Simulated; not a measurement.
**C: point defects**

Take an 8-atom supercell of C in the diamond structure (space group Fd-3m, No. 227; a = 3.572 Å) at its relaxed geometry as the base.

One neutral defect a cell, atoms relaxed at fixed cell.

Computed with an electronic-structure code, PBE, PAW, cutoff 420 eV, spin-orbit coupling left out, earlier PAW set.

Before the change:

```
Quantity    Value
--------  -------
Pressure  0.0 GPa
```

Q: The aim is a pressure between 106.9 GPa and 116.5 GPa. Which of these changes reaches it?
A) Mo on a C site
B) Pb on a C site
C) Li interstitial (started 1.46 Å from the nearest host atom)
D) C interstitial (started 1.46 Å from the nearest host atom)
E) C vacancy

A: D, C interstitial (started 1.46 Å from the nearest host atom). It gives 110.7 GPa; Li interstitial (started 1.46 Å from the nearest host atom) gives 61.0 GPa; Mo on a C site gives 155.9 GPa; Pb on a C site gives 224.0 GPa; C vacancy gives -0.2 GPa. Changes not listed may reach it too

Other magnetic orders, which the real material may have, were not ruled out. The cell is small, so the values are those of an ordered compound at a high defect concentration; dilute-limit values will differ. A case with no gap was solved on a k-mesh chosen for an insulator, which is coarse for it. Starting moments died away, wholly or in part, for C interstitial (started 1.46 Å from the nearest host atom), Li interstitial (started 1.46 Å from the nearest host atom), Mo on a C site and Pb on a C site and more; another magnetic solution may exist.
